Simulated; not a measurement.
Starting geometry of a relaxation of a model of amorphous In9Ga9Zn9O36H2, as a machine-learned potential (CHGNet) left it. It is a model cell: composition and starting density were chosen by hand, and all elements were melted together. Formal charges leave 2 electrons over.

```
Ga9In9Zn9H2O36
1.0
    9.30303     0.00000     0.00000
    0.00000     9.30303     0.00000
    0.00000     0.00000     9.30303
In Ga Zn O H
9 9 9 36 2
Cartesian
  1.20599   5.36632   1.63380
  4.07339   5.78417   3.68216
  6.85642   4.21047   5.24833
  2.39756   6.95464   7.92469
  1.13794   0.40459   5.53961
  7.08434   6.96695   2.08601
  0.07644   2.25225   0.20612
  4.73895   8.52256   0.39902
  4.60393   9.08987   3.81106
  3.15865   3.47419   9.05739
  0.19433   3.06745   6.62190
  3.84674   1.05977   7.03618
  7.55914   7.75250   4.84153
  2.34688   0.59029   1.64009
  3.22301   3.91804   5.78230
  5.48566   6.73380   6.49599
  8.24747   5.57775   8.29148
  6.04231   2.46043   8.70534
  0.82617   5.88864   5.20713
  5.12621   5.50899   0.27291
  1.07782   7.89193   3.22131
  0.89602   2.99568   3.83749
  8.02006   1.00501   2.84007
  4.64588   2.76006   2.65376
  0.03734   8.29649   0.27532
  7.42762   3.81119   1.94139
  7.37738   0.74768   6.86839
  6.43577   3.07776   3.43503
  1.97607   6.12566   3.44260
  0.29257   0.51608   1.47596
  7.02635   5.67026   6.92184
  2.60307   9.01614   6.88065
  7.10008   6.13031   4.04111
  4.89665   3.51636   0.53892
  2.59755   8.37167   0.50901
  0.12073   7.77458   5.04259
  6.70388   8.35795   6.34040
  9.01111   4.22810   5.22059
  2.66679   5.22424   0.13654
  4.46224   7.41760   4.99401
  4.92888   6.76233   1.86663
  0.23137   6.94467   8.25216
  4.86709   4.93728   5.60113
  4.64752   1.31749   5.30117
  2.18746   2.14891   0.54427
  7.31785   2.07567   0.74659
  2.31341   0.06392   3.53815
  9.24424   1.30531   7.39728
  7.19847   5.32973   0.59838
  9.21875   7.04366   1.87743
  6.74440   2.62812   6.95867
  3.28949   3.72733   3.73428
  0.15004   3.61516   2.08433
  5.14616   0.81159   8.33730
  9.03673   1.44316   4.39508
  6.97613   8.47062   0.45289
  6.82118   8.81488   3.38870
  3.69611   2.92740   7.38061
  4.61091   6.88233   8.17114
  2.26586   5.44833   6.41163
  1.78349   2.58975   5.67782
  4.33588   0.85970   1.98470
  0.01760   4.00184   8.23938
  5.50606   1.79352   5.36161
  7.09507   0.11969   0.70142
```

Computed with PBE, scalar-relativistic without spin-orbit coupling (plane waves to 420 eV, PAW). Sampling: the zone centre alone; Fermi-Dirac width 0.02 eV; no spin polarisation. The cell may change its shape at fixed volume.

Bonds are counted up to In-In 3.12 Å, In-Ga 2.90 Å, In-Zn 2.90 Å, In-O 2.60 Å, In-H 2.08 Å, Ga-Ga 2.68 Å, Ga-Zn 2.68 Å, Ga-O 2.28 Å, Ga-H 1.84 Å, Zn-Zn 2.68 Å, Zn-O 2.60 Å, Zn-H 1.84 Å, O-O 1.58 Å, O-H 1.16 Å, H-H 0.90 Å. Two cations that share two anions don't count as bonded, nor two that share one unless they lie closer than In-In 3.04 Å, In-Ga 2.82 Å, In-Zn 2.82 Å, Ga-Ga 2.61 Å, Ga-Zn 2.61 Å, Zn-Zn 2.61 Å.

Question: What does the relaxation do?

Answer: The energy falls by 17 meV/atom in 23 steps, and the largest force component goes from 0.31 to 0.026 eV/Å. The calculation finished and met its thresholds. Stress components of up to 1.9 GPa stay. Mean coordination at one set of cut-offs (metal atoms count anions alone where O, N, F or Cl are present): In 5.56 to 5.56, Ga 4.33 to 4.33, Zn 4.22 to 4.22, O 3.58 to 3.58, H 1.00 to 1.00.

Question: How do the atoms move (Å, apart from the cell's own change and a common shift)?

Answer: 
```
atom     dx     dy     dz
----  -----  -----  -----
Zn23  -0.72   0.31   0.13
Zn22  -0.73  -0.12   0.07
O58   -0.67  -0.19  -0.04
Ga11   0.55   0.32   0.09
Zn27   0.34   0.38  -0.40
Zn25   0.60  -0.19   0.02
In1    0.41  -0.33   0.31
Ga16   0.25   0.44   0.27
O55   -0.48  -0.24   0.18
H64   -0.19   0.12   0.51
Ga15   0.02  -0.34  -0.43
O52    0.08   0.21  -0.48
O61   -0.10  -0.08  -0.51
O60   -0.22  -0.46  -0.08
In4    0.08  -0.29  -0.23
O50    0.19  -0.30  -0.05
O45   -0.03   0.20   0.29
O44   -0.19   0.22   0.19
O48    0.23   0.24  -0.06
O43   -0.09  -0.30  -0.12
O37    0.21   0.26  -0.01
Ga12  -0.26  -0.11   0.17
In9   -0.10   0.13   0.26
O40    0.10   0.04   0.26
O29    0.19   0.13   0.15
In2    0.21   0.14   0.10
O51   -0.23  -0.04  -0.11
H65    0.16  -0.15  -0.14
O54   -0.23  -0.02   0.11
O35    0.05   0.06   0.22
O34    0.06  -0.02  -0.23
Zn24   0.07   0.10  -0.20
O42    0.17   0.02  -0.15
In8   -0.01  -0.03   0.23
O32   -0.12  -0.19  -0.01
In6    0.21   0.00  -0.05
Zn26   0.06   0.06  -0.19
O30    0.13  -0.15  -0.04
O57   -0.19   0.00  -0.06
O41    0.16  -0.11   0.03
Ga18   0.01  -0.17  -0.04
Ga13   0.03   0.15  -0.07
In3   -0.03   0.12   0.11
Ga14   0.03   0.10   0.12
Zn21   0.06  -0.02  -0.14
O31   -0.03   0.13   0.07
O62    0.03   0.04   0.14
O28    0.08   0.03  -0.11
O56   -0.08  -0.10  -0.06
Zn19  -0.06   0.00  -0.13
O36    0.01  -0.01  -0.13
Ga17   0.11   0.06   0.01
O47   -0.01   0.02   0.13
In7    0.02  -0.12   0.00
O38   -0.09   0.00   0.08
O59   -0.03   0.09   0.06
O63   -0.01   0.03   0.10
O33   -0.04   0.08   0.04
O39    0.10  -0.02   0.00
O49    0.00   0.06  -0.07
O46    0.00  -0.09  -0.01
O53   -0.07  -0.05   0.01
In5   -0.07  -0.04  -0.02
Zn20   0.03   0.00  -0.03
Ga10   0.01  -0.02  -0.03
```
